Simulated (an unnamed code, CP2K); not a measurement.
A CP2K input for a self-consistent single point of Sr (Fm-3m, 1 atom in the cell) (DFT PBE, GPW, DZVP-MOLOPT-SR-GTH basis, GTH-PBE potentials (GTH_POTENTIALS)):

```
&GLOBAL
  PROJECT bulk
  RUN_TYPE ENERGY_FORCE
  PRINT_LEVEL MEDIUM
&END GLOBAL
&FORCE_EVAL
  METHOD Quickstep
  STRESS_TENSOR ANALYTICAL
  &DFT
    BASIS_SET_FILE_NAME BASIS_MOLOPT
    POTENTIAL_FILE_NAME GTH_POTENTIALS
    &QS
      METHOD GPW
      EPS_DEFAULT 1E-11
    &END QS
    &MGRID
      CUTOFF 500
      REL_CUTOFF 60
      NGRIDS 5
    &END MGRID
    &SCF
      SCF_GUESS ATOMIC
      EPS_SCF 1E-7
      MAX_SCF 100
      ADDED_MOS 4
      &DIAGONALIZATION
        ALGORITHM STANDARD
      &END DIAGONALIZATION
      &MIXING
        METHOD BROYDEN_MIXING
        ALPHA 0.2
        NBUFFER 12
      &END MIXING
      &SMEAR ON
        METHOD FERMI_DIRAC
        ELECTRONIC_TEMPERATURE [K] 1160.45
      &END SMEAR
    &END SCF
    &KPOINTS
      SCHEME MONKHORST-PACK 8 8 8
      GAMMA_CENTERED T
    &END KPOINTS
    &XC
      &XC_FUNCTIONAL PBE
      &END XC_FUNCTIONAL
    &END XC
    &PRINT
      &MO
        EIGENVALUES T
        OCCUPATION_NUMBERS T
        NDIGITS 8
        FILENAME mo
        &EACH
          QS_SCF 0
        &END EACH
        ADD_LAST NUMERIC
      &END MO
      &MULLIKEN ON
      &END MULLIKEN
    &END PRINT
  &END DFT
  &SUBSYS
    &CELL
      A 4.29016500 0.00000000 0.00000000
      B 2.14508300 3.71539200 0.00000000
      C 2.14508300 1.23846400 3.50290500
      PERIODIC XYZ
    &END CELL
    &COORD
      SCALED
      Sr       0.00000000     0.00000000     0.00000000
    &END COORD
    &KIND Sr
      BASIS_SET DZVP-MOLOPT-SR-GTH-q10
      POTENTIAL GTH-PBE-q10
    &END KIND
  &END SUBSYS
  &PRINT
    &FORCES ON
    &END FORCES
    &STRESS_TENSOR ON
    &END STRESS_TENSOR
  &END PRINT
&END FORCE_EVAL
```

Problem. Translate this input to the unnamed code.

Solution. One input that does it (others would too):

Unnamed-code input:
```yaml
crystal:
  lattice:
    - [0.00000000, 3.03360500, 3.03360500]
    - [3.03360500, 0.00000000, 3.03360500]
    - [3.03360500, 3.03360500, 0.00000000]
  atoms:
    - { symbol: Sr, position: [0.00000000, 0.00000000, 0.00000000] }
kpoints:
  mp_grid: { grid: [8, 8, 8] }
hamiltonian:
  xc: pbe
  pseudopotentials: { paw: { folder: ./paw }, kind: paw }
scf:
  occupations: { method: fermi_dirac, width: 0.1 eV }
output:
  forces: true
  eigenvalues: true
  stress: true
```

Basis settings and potentials, where a program has them, do not carry over. This input uses DFT, PBE, plane waves, PAW files. Both were run: pressure 0.13 GPa in CP2K and -0.17 in the unnamed code. The unnamed code's pressure is the one without its finite-basis correction.

On CP2K: the starting cell comes from a database of computed structures (which also holds hypothetical and non-ambient phases and stackings), without a prior relaxation at this level. Values carry the incompleteness of an atom-centred basis.

On the unnamed code: the starting cell comes from a database of computed structures (which also holds hypothetical and non-ambient phases and stackings), without a prior relaxation at this level.
